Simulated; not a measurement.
Response to strain and stress in MgF2

Base system: MgF2 in the rutile structure (space group P4_2/mnm, No. 136; a = 4.698 Å, c = 3.093 Å). Axes: x, y, z lie along a, b, c of the conventional cell.

Strains are applied to the cell and any free atomic positions relax; under biaxial strain the out-of-plane vector relaxes too; under stress the whole cell relaxes.

Level of theory: PBE, PAW, cutoff 420 eV, no spin-orbit coupling.

Candidates:
(a) uniaxial stress, 5 GPa compression along x
(b) biaxial strain −0.51 %, plane normal [001], relaxed out of plane
(c) isotropic strain −5.62 %
(d) isotropic strain −3.51 %
(e) tensor shear ε_yz = +0.47 %

For the base:

```
Item       Result
--------  -------
Band gap  6.83 eV
```

Q: Order them by band gap, highest first.

A: (c) isotropic strain −5.62 % (8.08 eV), (d) isotropic strain −3.51 % (7.58 eV), (a) uniaxial stress, 5 GPa compression along x (6.95 eV), (b) biaxial strain −0.51 %, plane normal [001], relaxed out of plane (6.87 eV), (e) tensor shear ε_yz = +0.47 % (6.83 eV)

Beyond what the load breaks, stability against distortions was not tested.
